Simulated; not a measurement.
**LiBH₄ (P6₃mc, No. 186, 12 atoms in the cell; start mp-644223)**

All values below come from PBE0 (plane waves, PAW).

Numerical settings: plane-wave cutoff 500 eV, 6×6×4 k mesh (along the axes of the cell as run), gaussian smearing 0.02 eV, scalar-relativistic PAW data made under PBE.

Cell (relaxed with r²SCAN):

```
LiBH4
1.0
    4.18545     0.00000     0.00000
   -2.09272     3.62470     0.00000
    0.00000     0.00000     7.22924
Li B H
2 2 8
Direct
  0.33333   0.66667   0.10839
  0.66667   0.33333   0.60839
  0.33333   0.66667   0.53658
  0.66667   0.33333   0.03658
  0.33333   0.66667   0.36901
  0.66667   0.33333   0.86901
  0.17567   0.35133   0.59366
  0.82433   0.17567   0.09366
  0.64867   0.82433   0.59366
  0.82433   0.64867   0.09366
  0.17567   0.82433   0.59366
  0.35133   0.17567   0.09366
```

```
Quantity                       Result
--------  ---------------------------
band gap  8.89 eV (on the SCF k mesh)
```

Note: cell and atoms aren't relaxed at this level (largest force component 0.04 eV/Å, pressure 0.2 GPa).

Static lattice: no zero-point or thermal effects.

Cost on a shared machine: roughly 4 core-minutes.

A start named mp-… is a Materials Project structure, which need not be a measured phase.

The program is an electronic-structure code.
